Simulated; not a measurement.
Reference: MoS2 (R3m), PBEsol+D3BJ, rigid bands (plane waves, PAW, scalar-relativistic); axes and stresses refer to this cell.

```yaml
crystal:
  lattice:
    - [1.55784, 0.89942, 5.78523]
    - [-1.55784, 0.89942, 5.78523]
    - [0.00000, -1.79884, 5.78523]
  atoms:
    - { symbol: Mo, position: [0.99973, 0.99973, 0.99973] }
    - { symbol: S, position: [0.42298, 0.42298, 0.42298] }
    - { symbol: S, position: [0.24330, 0.24330, 0.24330] }
```

The Seebeck coefficient, n-type 1e19 cm⁻³ is -375 μV/K, the electron mass along z comes out as 0.44 mₑ and the electron conductivity mass is 0.57 mₑ.

Problem. Change: hydrostatic pressure -2 GPa with spin-orbit coupling. What happens to Seebeck coefficient, n-type 1e19 cm⁻³, electron mass along z, electron conductivity mass?

Solution. Seebeck coefficient, n-type 1e19 cm⁻³ falls in size to -358 μV/K; electron mass along z increases to 0.48 mₑ; electron conductivity mass increases to 0.60 mₑ.

Masses are for dilute carriers at 300 K, harmonic means over directions unless an axis is named. Seebeck coefficients are for the stated density at 300 K, with one relaxation time for all states and whether or not that doping can be reached. Spin-orbit coupling is left out unless a row names it. Stresses and pressures are the targets of the relaxation.  The structure type is held under load, also where the real crystal would transform.

MoS2 (R3m) is not the form stable at room temperature and pressure; it is a metastable, high-pressure, high- or low-temperature or hypothetical form. PBEsol with a dispersion correction tends to overbind, so the cell can be several per cent short, in bad cases over ten, which usually narrows a gap: MoS2 (R3m).
